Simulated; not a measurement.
The parent structure is CaS in the rock salt structure (space group Fm-3m, No. 225; a = 5.712 Å). Axes: x, y, z lie along the cube axes.

The values are results of PBE (plane waves to 420 eV, PAW, no spin-orbit coupling), not measurements.

Base values:

The band gap is 2.38 eV. The pressure is -0.1 kbar.

One thing is altered: tensor shear ε_xy = +1.71 % (engineering shear γ = 0.0342); the atoms relax in the strained cell.

Task: What does the calculation give for the band gap and pressure after the change?

Result: The band gap decreases by 0.096 eV (2.38 eV → 2.29 eV); the pressure (mean of the normal stresses, compression positive) hardly moves (-0.1 kbar against 0.0 kbar).

Semilocal Kohn–Sham gaps tend to fall short of experiment. Whether these cells are dynamically stable was not tested.

The program is a code for electronic structure.
